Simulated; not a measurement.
Band offset of AlAs/ZnS (11-20) on AlAs by the potential line-up, from a (11-20) superlattice of 7 layers of AlAs and 7 of ZnS (both in the wurtzite type), in-plane lattice that of AlAs; the cell holds Al14As14Zn14S14 (AlAs and ZnS held in this type, which need not be the stable form). Offsets are the edge of ZnS less that of AlAs.

Levels used, each named beside its values: PBE (plane waves to 420 eV, PAW); HSE06 (plane waves to 420 eV, PAW); HSE06 with spin-orbit coupling (plane waves to 420 eV, PAW). Geometries and values that name no level are of the first. Values not marked SOC have no spin–orbit coupling; PBE gaps are too small against experiment. Its k-point mesh 4×4×1, Fermi–Dirac width 0.01 eV. HSE06 ran on meshes of its own (3×3×1, 3×3×5); its edges and gaps are taken over the mesh and over extra points off it, mostly where PBE has its edges.

```tsv
quantity (eV)	AlAs	ZnS
valence edge over the bulk's mean potential (HSE06)	0.722	1.139
conduction edge over the same (HSE06)	3.089	3.712
```

In the superlattice the mean electrostatic potential energy in ZnS lies -1.511 eV against that in AlAs (PBE).

**Question.** Work out the offsets and the type of alignment.

**Answer.** Valence: 1.139 − (0.722) + (-1.511) = -1.09 eV. Conduction: 3.712 − (3.089) + (-1.511) = -0.89 eV. The junction is type II (staggered).
